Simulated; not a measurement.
# Response to strain in PbO

Take PbO (space group P4/nmm, No. 129; a = 3.970 Å, c = 4.705 Å) as the base. Axes: x, y, z lie along a, b, c of the conventional cell.

Strains are applied to the cell and any free atomic positions relax.

Computed with Kohn–Sham DFT with the PBEsol-D3(BJ) functional, run with PAW and 420 eV plane waves, spin-orbit coupling left out.

Notes on the quantities. energy relative to the base: free energy F.

```csv
uniaxial strain ε_xx (%),energy relative to the base (meV/atom)
-3,4.5
-2.4,?
-1.8,1.6
-1.2,0.7
0,0.0
```

Problem. Fit ΔE = Aε² + Bε³ (ε in %) to the rows shown and predict the withheld row.

Solution. Least squares on the printed values gives A = 0.482 and B = -0.0060 meV/atom (largest residual 0.0 meV/atom); this predicts 2.9 meV/atom, and the run gives 2.8 meV/atom, in agreement.

No phonon test of stability was made.
